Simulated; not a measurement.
## tetragonal indium (1 1 0) on litharge SnO (0 0 1) (film strained to the substrate, started from cuts of the bulks and a machine-learned relaxation; slabs O24Sn24 and In20, which can lie off the formulas)

A periodic stack without vacuum, tetragonal indium (1 1 0) on litharge SnO (0 0 1) (film strained to the substrate, started from cuts of the bulks and a machine-learned relaxation; slabs O24Sn24 and In20, which can lie off the formulas): substrate slab O24Sn24, film In20, surface cells [[0, 2], [-2, 0]] and [[-3, -1], [-1, -2]], film strained by -1.3 and +3.9 %, outermost planes Sn/Sn and In/In as cut, which need not be the usual terminations and can put a slab off its formula.

The start was prepared with a machine-learned potential, and the result is one local minimum, with the in-plane cell held and forces under 0.04 eV/Å; the film can end far from its bulk form.

Calculation: PBE (plane waves to 420 eV, PAW). Spin–orbit coupling is left out; the runs are not spin-polarised. Its k-point mesh 4×4×1, Fermi–Dirac width 0.05 eV.

| Quantity | Value |
|---|---|
| interface area | 59.8 Å² |
| period | 25.36 Å |
| heights between the nearest atoms of the two slabs at the two interfaces | 2.95 and 2.94 Å |
| In–Sn contacts across the interfaces within 1.22 times the sum of covalent radii | 2, mean 3.16 Å |

```xyz
68
Lattice="7.7343 0.0000 -0.1645 0.0000 7.7360 0.0014 2.6875 -1.9293 25.3088" Properties=species:S:1:pos:R:3 pbc="T T T"
O      1.6089     1.8888     2.6404
O      5.4894     1.8843     2.5621
O      1.6066     5.7579     2.6456
O      5.4893     5.7534     2.5750
O      7.4135     3.8167     2.5149
O      3.5479     3.8118     2.6065
O      7.4176    -0.0410     2.5168
O      3.5528    -0.0409     2.6110
Sn     7.3923     1.8878     1.4177
Sn     3.5241     1.8818     1.4327
Sn     7.3855     5.7580     1.3476
Sn     3.5238     5.7544     1.4089
Sn     1.6503     3.8333     3.8037
Sn     5.4972     3.8305     3.7265
Sn     1.6493    -0.0590     3.8054
Sn     5.4984    -0.0572     3.7276
O      1.7410     1.8890     7.6899
O      5.6077     1.8889     7.6073
O      1.7411     5.7576     7.6904
O      5.6075     5.7577     7.6082
O      7.5429     3.8234     7.5673
O      3.6750     3.8233     7.6479
O      7.5429    -0.0453     7.5649
O      3.6749    -0.0451     7.6495
Sn     7.5166     1.8900     6.4057
Sn     3.6494     1.8892     6.4895
Sn     7.5160     5.7567     6.4078
Sn     3.6502     5.7577     6.4919
Sn     1.7667     3.8229     8.8492
Sn     5.6336     3.8223     8.7683
Sn     1.7656    -0.0451     8.8470
Sn     5.6346    -0.0445     8.7663
O      1.8720     1.8936    12.7342
O      5.7385     1.8906    12.6627
O      1.8671     5.7456    12.7353
O      5.7351     5.7496    12.6635
O      7.6635     3.8220    12.6259
O      3.8099     3.8179    12.7015
O      7.6656    -0.0454    12.6118
O      3.8119    -0.0504    12.6968
Sn     7.6554     1.8776    11.4558
Sn     3.7691     1.8738    11.5379
Sn     7.6568     5.7634    11.4564
Sn     3.7681     5.7660    11.5385
Sn     1.8952     3.8182    13.9141
Sn     5.7570     3.8214    13.7631
Sn     1.8966    -0.0491    13.9359
Sn     5.7671    -0.0493    13.8313
In     5.9096     3.7019    16.9165
In     2.9161     5.4265    16.8689
In     4.2166     0.7716    16.8609
In     8.8233     2.0679    16.7607
In     7.5518    -1.0557    16.7842
In     5.1874     6.1170    19.0783
In     2.0519    -0.1395    19.3402
In     3.5336     3.0002    19.1218
In     8.3293     4.4871    19.0702
In     6.6867     1.3319    19.1156
In     4.4809     0.5981    21.4884
In     9.1216     2.2564    21.4271
In     2.8770     5.1984    21.5443
In     7.4233    -0.9027    21.4646
In     5.9638     3.7450    21.3206
In     3.8566     2.8100    23.8024
In     8.2385     4.6412    23.7223
In     9.8860    -0.1450    23.5754
In     6.9226     1.5378    23.7159
In     5.0971    -1.8007    23.8034
```
